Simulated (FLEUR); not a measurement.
FLEUR run on Tl (P6_3/mmc, 2 atoms in the cell): self-consistent single point.

Method: PBE, all-electron FLAPW (FLEUR), scalar-relativistic valence with spin-orbit coupling in second variation in FLEUR.

```yaml
crystal:
  lattice:
    - [1.71651, -2.97308, 0.00000]
    - [1.71651, 2.97308, 0.00000]
    - [0.00000, 0.00000, 5.47694]
  atoms:
    - { symbol: Tl, position: [0.33333, 0.66667, 0.25000] }
    - { symbol: Tl, position: [0.66667, 0.33333, 0.75000] }
```

Reference input (self-consistent single point, DFT, PBE, all-electron FLAPW (FLEUR), scalar-relativistic valence): Kmax = 3.8 1/bohr; GmaxXC = 15.2 1/bohr; xcFunctional = pbe; jspins = 1; l_soc = F; mode = gauss; fermiSmearingEnergy = 0.00183747 Htr; mesh (inpgen div1-3) = 8 8 4; inpgen gamma flag = true; Gmax = 15.2 1/bohr; numbands = 0; maxIterBroyd = 40. This run's input differs from it in these lines:

```diff
@@ -15,2 +15,3 @@
 &kpt div1=8 div2=8 div3=4 gamma=t /
+&soc 0.0 0.0 /
 &end /
@@ -28,5 +29,5 @@
       <magnetism jspins="1"/>
-      <soc l_soc="F" theta="0.0" phi="0.0" spav="F"/>
+      <soc l_soc="T" theta="0.0" phi="0.0" spav="F"/>
       <expertModes spex="0" secvar="F"/>
-      <geometryOptimization l_f="T" forcealpha="1.0" forcemix="BFGS" epsdisp="0.00001" epsforce="0.00001"/>
+      <geometryOptimization l_f="F" forcealpha="1.0" forcemix="BFGS" epsdisp="0.00001" epsforce="0.00001"/>
       <ldaU l_linMix="F" mixParam="0.05" spinf="1.0"/>
```

Output, abridged:

```
 Iteration:     1   Distance:       5.28340185 me/bohr^3
 Iteration:     2   Distance:       4.93412433 me/bohr^3
 Iteration:     3   Distance:       1.38060221 me/bohr^3
 Iteration:     4   Distance:       0.33465116 me/bohr^3
 Iteration:     5   Distance:       0.34255409 me/bohr^3
   [... 3 lines left out ...]
 Iteration:     9   Distance:       0.00048912 me/bohr^3
 Iteration:    10   Distance:       0.00059313 me/bohr^3
 Iteration:    11   Distance:       0.00004591 me/bohr^3
 Iteration:    12   Distance:       0.00000596 me/bohr^3
 Run finished successfully
 Stop message:
   all done

[file out, last iteration]
             iter=     12
[...]
          total density-effective poten   -7.2080843810E+04
          total charge density-energy d   -7.6409833234E+02
 Updated energy parameters for spin:           1
[...]
 fermi energy and band-weighting factors:
   [... 8 lines left out ...]

[...]
FERMIE:
          first approx. to ef    (T=0)  :   0.290083 htr   (energy of the highest occ. eigenvalue)
          number of occ. states  (T=0)  :        937
          first approx. to seigv (T=0)  :  -3.522868 htr
          sum of weights of occ. states :  26.015625
          sum of semicore charge        :   0.000000 e
          fermi energy=   0.28888 har   work function=  -7.86096 ev
          number of valence electrons=  52.00000
   [... lines left out ...]
          total moment                 =     0.00000
 Direct bandgap for spin            1 :    1.8638312962369563E-002  Htr
 ---->    free energy=                    -40577.8504219413 htr
   [... lines left out ...]
 TOTAL FORCE FOR ATOM TYPE=  1  X=  0.000   Y= -3.746   Z=  2.587
                       FX_TOT= 0.000000 FY_TOT= 0.000000 FZ_TOT= 0.000000
No new postions, force convergence required= 0.00001; max force distance= 0.00000
---->    distance of charge densities for spin  1                 it=   12:     0.000006 me/bohr**3
GENERALIZED ANDERSON MIXING: alpha=   0.05000 History-length=11
     ******* it= 12  is completed********
```

The run converged in 12 iterations. 

The starting cell has typed, rounded lattice constants, without a prior relaxation at this level. Its lattice was rescaled by a random factor within 2.5 % of one. Values depend on the basis (sphere radii, cutoffs, local orbitals), which need not be converged. The log's line on a gap gives a spacing of levels on this mesh, which the program prints for metals too.

These are the values that this program gave, and no reference: the basis lacks p1/2 orbitals, which heavy p elements need under spin-orbit coupling.

Cost on one core of a shared machine: roughly 60 s.
